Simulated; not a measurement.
Take ZnSe in the zinc blende structure (space group F-43m, No. 216; a = 5.733 Å) as the base. Axes: x, y, z lie along the cube axes.

Calculations: DFT with PBE, PAW potentials and a 420 eV plane-wave cutoff, without spin-orbit coupling.

For the base:

The valence-band top at Γ is 0.00, 0.00, 0.00 eV and the valley order is Γ 1.15 eV; L along ⟨111⟩ 2.49 eV. The pressure is 0.00 GPa.

Now apply this change: biaxial strain −0.50 %, plane normal [001], relaxed out of plane (Cartesian); in-plane vectors clamped, the third vector and the atoms free.

Task: How does this affect the valence-band top at Γ?

Result: The valence-band top at Γ (three highest levels, from the VBM) goes from 0.00, 0.00, 0.00 eV to 0.00, 0.00, -0.04 eV.

Task: Estimate the effect on the valley order.

Result: The valley order (the lowest conduction-band minima on the path, energy above the VBM, named in the base's zone) goes from Γ 1.15 eV; L along ⟨111⟩ 2.49 eV to Γ 1.16 eV; L along [111] 2.48 eV.

Task: Predict the new pressure.

Result: The pressure (mean of the normal stresses, compression positive) goes from zero to 0.25 GPa.

The levels and masses belong to the bands next to the band gap. No phonon test of stability was made.
